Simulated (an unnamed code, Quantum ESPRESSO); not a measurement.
A Quantum ESPRESSO input for a self-consistent single point of NiAuO₂ (R-3m, 4 atoms in the cell) (DFT, LDA (PZ), plane waves, GBRV 1.5 ultrasoft (LDA) pseudopotentials):

```fortran
&control
 calculation = 'scf'
 prefix = 'niauo2'
 outdir = './tmp/'
 pseudo_dir = './'
 tprnfor = .true.
 tstress = .true.
/
&system
 ibrav = 5
 celldm(1) = 12.1398681934
 celldm(4) = 0.889059143781
 nat = 4
 ntyp = 3
 ecutwfc = 50
 ecutrho = 400
 occupations = 'smearing'
 smearing = 'gaussian'
 degauss = 0.0099958
 nspin = 2
 starting_magnetization(1) = 0.111
/
&electrons
 conv_thr = 1.0e-11
 mixing_beta = 0.3
/
ATOMIC_SPECIES
Ni    58.6934  ni_lda_v1.4.uspp.F.UPF
Au   196.9666  au_lda_v1.uspp.F.UPF
O     15.9990  o_lda_v1.2.uspp.F.UPF
ATOMIC_POSITIONS crystal
Ni    0.5000000000    0.5000000000    0.5000000000
Au    0.0000000000    0.0000000000    0.0000000000
O     0.8876690000    0.8876690000    0.8876690000
O     0.1123310000    0.1123310000    0.1123310000
K_POINTS automatic
8 8 8  0 0 0
```

Q: Translate this input to the unnamed code.

A: This is the input that was run; spellings and numerical settings could be chosen otherwise.

Unnamed-code input:
```yaml
crystal:
  lattice:
    - [1.513024, 0.873545, 6.182012]
    - [-1.513024, 0.873545, 6.182012]
    - [0.000000, -1.747090, 6.182012]
  atoms:
    - { symbol: Ni, position: [0.500000, 0.500000, 0.500000], spin: 2.0 }
    - { symbol: Au, position: [0.000000, 0.000000, 0.000000] }
    - { symbol: O, position: [0.887669, 0.887669, 0.887669] }
    - { symbol: O, position: [0.112331, 0.112331, 0.112331] }
kpoints:
  mp_grid: { grid: [8, 8, 8] }
hamiltonian:
  xc: lda
  pseudopotentials: { paw: { folder: ./paw }, kind: paw }
magnetization:
  spin_polarized: true
scf:
  occupations: { method: gaussian, width: 0.136 }
output:
  forces: true
  eigenvalues: true
  stress: true
```

Basis, cutoffs, solver keys and any potentials are the target program's own. This input uses DFT, LDA (PW92), plane waves, PAW files made with PBE. LDA parametrisations can differ slightly between programs.

The starting cell comes from a database of computed structures (which also holds hypothetical and non-ambient phases and stackings), without a prior relaxation at this level. Its lattice was rescaled by a random factor within 2.5 % of one.
